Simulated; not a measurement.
PBE against r2SCAN: ZrN, N vacancy

The reference is an 8-atom supercell of ZrN in the rock salt structure (space group Fm-3m, No. 225; a = 4.595 Å) at its relaxed geometry.

(Cell as relaxed with PBE.)

Levels (PAW, earlier PAW set): PBE (420 eV, scalar-relativistic without spin-orbit coupling); r2SCAN (500 eV, no spin-orbit coupling).

Each level relaxes its own structure.

It is then changed as follows: one N atom is removed, atoms relaxed at fixed cell, starting from a slightly rattled geometry.

| quantity | PBE | r2SCAN |
|---|---|---|
| pressure | -0.3 GPa | (withheld) |
| largest displacement of a host atom from its site in the perfect cell | 0.00 Å | (withheld) |

Question: Given the PBE results, estimate those of r2SCAN.

Answer: 
- pressure, r2SCAN: 0.0 GPa
- largest displacement of a host atom from its site in the perfect cell, r2SCAN: 0.00 Å

PBE's pressure lies 0.3 GPa below r2SCAN's; the two agree on the largest displacement of a host atom from its site in the perfect cell. Neither level is exact; r2SCAN is the comparison here, not a measurement.

In so small a cell the defect repeats every few ångströms: this is an ordered compound, not a dilute defect. The final runs are not spin-polarised. An odd electron count without spin: Zr4N3 and ZrN.
